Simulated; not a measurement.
Consider Ge in the diamond structure (space group Fd-3m, No. 227; a = 5.676 Å).

The other end (x = 1) is Si in the diamond structure (space group Fd-3m, No. 227): 20.05 Å³/atom, gap 0.47 eV.

The values are results of an electronic-structure code, PBEsol, PAW, cutoff 420 eV, no SOC, not measurements.

Si replaces a fraction x of Ge; each row is one arrangement (x, atoms in the cell, starting space group or random), fully relaxed.

One change was made to it. Results:

The band gap becomes 0.49 eV (base: zero); the valence-band top at Γ (three highest levels, from the VBM) is 0.00, 0.00, -0.02 eV; the volume per atom falls by 1.59 Å³ to 21.27 Å³.

Q: Which of these changes matches the shifts?
(A) x(Si) = 0.75, 8 atoms, Cmcm
(B) x(Si) = 0.5, 6 atoms, P3m1
(C) x(Si) = 0.5, 8 atoms, C2/c
(D) x(Si) = 0.375, 8 atoms, P-4m2

A: B, x(Si) = 0.5, 6 atoms, P3m1. For comparison, the band gap in the other runs: x(Si) = 0.375, 8 atoms, P-4m2 gives 0.39 eV; x(Si) = 0.75, 8 atoms, Cmcm gives 0.36 eV; x(Si) = 0.5, 8 atoms, C2/c gives 0.43 eV.

Each cell is one ordered arrangement of few atoms, which overstates ordering effects compared with a random alloy. The gaps are read at sampled k-points, which can miss the conduction-band minimum where the alloy cell folds it off the symmetry lines, so small gap differences between arrangements need not be real. Whether these cells are dynamically stable was not tested. A zero or small gap of Ge can be the functional's error rather than a property of the material.
